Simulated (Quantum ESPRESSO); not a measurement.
## Predicting one run from its neighbours: the energy of slabs against their depth, a (110) slab of SiC (cut from a parent of space group no. 216; 16 atoms in the cell)

```xyz
16
Lattice="4.3818 0.0000 0.0000 0.0000 3.0984 0.0000 0.0000 0.0000 24.8444" Properties=species:S:1:pos:R:3 pbc="T T T"
C      1.0955     2.3238     7.0000
C      3.2864     0.7746     8.5492
C      1.0955     2.3238    10.0984
C      3.2864     0.7746    11.6476
C      1.0955     2.3238    13.1968
C      3.2864     0.7746    14.7460
C      1.0955     2.3238    16.2952
C      3.2864     0.7746    17.8444
Si     0.0000     2.3238     8.5492
Si     2.1909     0.7746     7.0000
Si     0.0000     2.3238    11.6476
Si     2.1909     0.7746    10.0984
Si     0.0000     2.3238    14.7460
Si     2.1909     0.7746    13.1968
Si     0.0000     2.3238    17.8444
Si     2.1909     0.7746    16.2952
```
(The smallest cell of the table.)

Level of theory: LDA (PZ), GBRV 1.5 ultrasoft (LDA) pseudopotentials (plane waves; Quantum ESPRESSO).

Base settings: ecutwfc = 40 Ry; ecutrho = 200 Ry; occupations = smearing; smearing = fd; degauss = 0.0036749 Ry; potentials = {C: c_lda_v1.2.uspp.F.UPF, Si: si_lda_v1.uspp.F.UPF}; K_POINTS = automatic 3 4 1 0 0 0; conv_thr = 1e-10 Ry; mixing_beta = 0.4.

The starting cell has typed, rounded lattice constants, without a prior relaxation at this level. The slab is cut from that crystal, and its faces are unrelaxed. Its lattice was rescaled by up to half a per cent. Spin polarisation is off, though cut faces can carry moments; the slab shows no gap. Forces in the cell shown exceed 1 eV/Å. Without a gap this mesh is coarse (it stands for a supercell whose shortest in-plane vector is 12 Å).

Deep slabs follow E = 2Aγ + N·e, so a straight line through E against N gives the surface energy without a separate bulk run; a round N·e is taken off to keep the numbers short. The area A is 13.577 Å².

```
atoms N  E − N·(-144.009 eV) (eV)
-------  ------------------------
16                         3.8709
20                         3.1034
24                              ?
32                         0.7865
36                         0.0136
```

Q: Fit the line to the 4 rows given and predict the withheld one.

A: Means: x̄ = 26.000, ȳ = 1.9436. Σ(x − x̄)(y − ȳ) = -52.47 and Σ(x − x̄)² = 272.0, so b = -0.1929 and a = ȳ − b·x̄ = 6.9590; γ = a/2A = 4.106 J/m² (unrelaxed) and e = -144.2019 eV per atom. The largest residual of the fitted rows is 0.0024. At x = 24 the line gives 2.3294 eV. The run gave 2.3312 eV, a miss of 0.0018 eV. The table is a window of a longer ladder. The rows were chosen because the form fits them, the withheld one included, so this shows the method and is no test of the form.

Left out of this page: 2 runs of the series outside the window shown, repeating another row's setting, or not comparable.
